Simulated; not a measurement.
Consider the surface energy of the Ru(0001) slab, the mean of its two faces. Reaction: 6 Ru (hcp) → cell A.

Cell A: a slab of Ru (hcp, P6₃/mmc) cut along (0001), 6 atoms, hexagonal cell of 2.72 Å (6.4 Å²), symmetry P-3m1, 10.6 Å thick under 16 Å of vacuum, in-plane vectors held at the crystal's; planes from bottom to top: Ru × 6; all atoms within 0.5 Å of the crystal's sites, so no reconstruction; spin state with PBE: run without spin, k-point mesh 19×19×1.
```xyz
6
Lattice="2.7219 0.0000 0.0000 1.3610 2.3573 0.0000 0.0000 0.0000 26.7348" Properties=species:S:1:pos:R:3 pbc="T T T"
Ru     2.7219     1.5715    10.1342
Ru     1.3610     0.7858     8.0749
Ru     2.7219     1.5715    14.4511
Ru     1.3610     0.7858    12.2837
Ru     2.7219     1.5715    18.6599
Ru     1.3610     0.7858    16.6006
```

Reference: Ru (hcp, P6₃/mmc), 2 atoms in the cell, a perfect crystal on lattice vectors that match the other cells'; spin state with PBE: run without spin, k-point mesh 19×19×11 on the run's own vectors.

Computed with an electronic-structure code (plane waves, PAW), the program's default PAW set, cutoff 420 eV, 500 eV for r2SCAN. The structures are at rest with PBE, within the held lattices; other levels are single points on them. Neutral cells; Fermi-Dirac smearing of at most 0.10 eV in the solids, energies taken to zero width. The lattices are those relaxed with PBE, so at other levels the solids can be strained, which adds to the spread. A dispersion term (D3(BJ), or D4 for r2SCAN) was computed beside these levels and is taken off wherever the name lacks it. Static lattices, no vibrational contributions. The structures are the rest points that the relaxations reached, not proven lowest. No correction for cell size.

### Question
Predict the value from PBE.

### Answer
2.62 J/m², for 6 Ru (hcp) → cell A.

### Question
List the value at the remaining levels and say how far they part.

### Answer
| Method | value (J/m²) | less PBE |
|---|---|---|
| PBE+D3(BJ) | 3.43 | 0.81 |
| r2SCAN+D4 | 3.07 | 0.45 |

The levels span 0.81 J/m², from PBE (2.62) to PBE+D3(BJ) (3.43).

The program is a first-principles code.
